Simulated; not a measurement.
3C silicon carbide, cell Si32C32, at 600 K and a fixed volume of 10.50 Å³/atom (total pressure 2.3 GPa in the classical run, on this k-sampling). The numbers are results of PBE (plane waves, PAW), not measurements. k-points: Γ only. The nuclei were sampled twice by Langevin dynamics: as classical particles (3.0 ps), and as quantum particles by path-integral MD with a ring of 5 beads (3.5 ps). The classical run's thermal shifts were scaled from its mean of 581 K to the target. k_BT = 51.7 meV.

**Question.** Are classical nuclei good enough here for the energy, the pressure and the atoms' spread?

**Answer.** The quantum kinetic energy is 1.17 times 3k_BT/2; the total energy differs by +27 ± 1 meV/atom and the pressure by +0.45 ± 0.03 GPa. U_iso of C goes from 0.0035 Å² to 0.0041 Å²; U_iso of Si goes from 0.0033 Å² to 0.0036 Å². Classical nuclei err noticeably.
